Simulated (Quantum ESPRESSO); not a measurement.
Short convergence ladders for Re (P-3m1, 2 atoms in the cell)

```
CELL_PARAMETERS angstrom
      1.37310    -2.37828     0.00000
      1.37310     2.37828     0.00000
      0.00000     0.00000     4.43770
ATOMIC_POSITIONS crystal
  Re 0.33333 0.66667 0.26127
  Re 0.66667 0.33333 0.75000
```

Base method: PBE, GBRV 1.5 ultrasoft (PBE) pseudopotentials (plane waves; Quantum ESPRESSO).

Base settings: ecutwfc = 40 Ry; ecutrho = 320 Ry; occupations = smearing; smearing = gauss; degauss = 0.0073499 Ry; potentials = {Re: re_pbe_v1.2.uspp.F.UPF}; K_POINTS = automatic 8 8 5 0 0 0; conv_thr = 1e-10 Ry; mixing_beta = 0.4.

The count of work is k-points × plane waves × bands × iterations; it is no time. 

**The k-point mesh at a smearing width of 0.02 eV**

In this ladder: degauss = 0.00147 Ry.

Only quantities that move along the ladder and can be compared are tabulated.

| K_POINTS | free energy less the last step's (meV/atom) | pressure (GPa) | largest difference of a force vector from the last step's (eV/Å) | count of work / last |
|---|---|---|---|---|
| automatic 5 5 3 0 0 0 | -18.35 | 9.38 | 0.274 | 0.0066 |
| automatic 7 7 4 0 0 0 | -3.43 | 11.50 | 0.472 | 0.014 |
| automatic 10 10 6 0 0 0 | 1.67 | 11.54 | 0.021 | 0.040 |
| automatic 15 15 8 0 0 0 | 0.08 | 12.01 | 0.008 | 0.097 |
| automatic 22 22 12 0 0 0 | -0.24 | 11.81 | 0.028 | 0.29 |
| automatic 33 33 18 0 0 0 | 0.00 | 11.80 | 0.000 | 1.0 |

Coarsest K_POINTS that holds the pressure within 0.05 GPa of the last step, with all finer ones: automatic 22 22 12 0 0 0, at 0.29 of the last step's count of work; the step before is off by 0.20 GPa.

Coarsest K_POINTS that holds the free energy within 0.5 meV/atom of the last step, with all finer ones: automatic 15 15 8 0 0 0, at 0.097 of the last step's count of work; the step before is off by 1.7 meV/atom.

Coarsest K_POINTS that holds the forces within 0.01 eV/Å: not settled: the last two steps still differ by 0.028 eV/Å, over half the tolerance, so the ladder does not show it.

**The width of Fermi-Dirac smearing**

In this ladder: smearing = fd; K_POINTS = automatic 13 13 8 0 0 0.

Narrow widths need finer meshes than wide ones, so the last steps can hold mesh noise. The runs keep only 19 bands for 30 electrons. At the widest smearing, 0.073499 Ry, slightly filled states above these bands are left out, which can shift that row's extrapolated energy by as much as the differences shown.

Only quantities that move along the ladder and can be compared are tabulated; pressure and forces are left out, though they too change with the width.

| degauss | free energy less the last step's (meV/atom) | energy extrapolated to zero width less the last step's (meV/atom) |
|---|---|---|
| 0.073499 Ry | -1384.68 | -4.40 |
| 0.036749 Ry | -332.84 | 5.35 |
| 0.02205 Ry | -108.70 | 3.64 |
| 0.0073499 Ry | 0.00 | 0.00 |

Widest degauss that holds the energy extrapolated to zero width within 2 meV/atom: not settled: the last two steps still differ by 3.6 meV/atom, over half the tolerance, so the ladder does not show it.

Widest degauss that holds the free energy within 5 meV/atom: not settled: the last two steps still differ by 110 meV/atom, over half the tolerance, so the ladder does not show it.

The extrapolation to zero width removes most of the smearing's effect on the energy.

**The SCF threshold**

The mesh stays at the base's, so the ladder's end is converged at best in this setting alone.

Only quantities that move along the ladder and can be compared are tabulated.

```tsv
conv_thr	free energy less the last step's (meV/atom)	largest difference of a force vector from the last step's (eV/Å)	count of work / last
0.0073 Ry	6.79	0.317	0.20
7.3e-05 Ry	0.07	0.017	0.40
7.3e-07 Ry	0.00	0.000	0.53
7.3e-09 Ry	0.00	0.000	0.67
1e-10 Ry	0.00	0.000	0.80
7.3e-14 Ry	0.00	0.000	1.0
```

Coarsest conv_thr that holds the forces within 0.01 eV/Å of the last step, with all finer ones: 7.3e-07 Ry; the step before is off by 0.017 eV/Å.

Coarsest conv_thr that holds the free energy within 5 meV/atom of the last step, with all finer ones: 7.3e-05 Ry, at 0.40 of the last step's count of work; the step before is off by 6.8 meV/atom.

On the base run: the starting cell has typed, rounded lattice constants, without a prior relaxation at this level. Its lattice was rescaled by up to half a per cent. One atom was moved a little off its site on purpose. Spin polarisation is off. In the base run, with a pressure of about 12 GPa the cell is away from its equilibrium volume at this level.

Left out of this page: 2 runs of the series outside the window shown, repeating another row's setting, or not comparable.
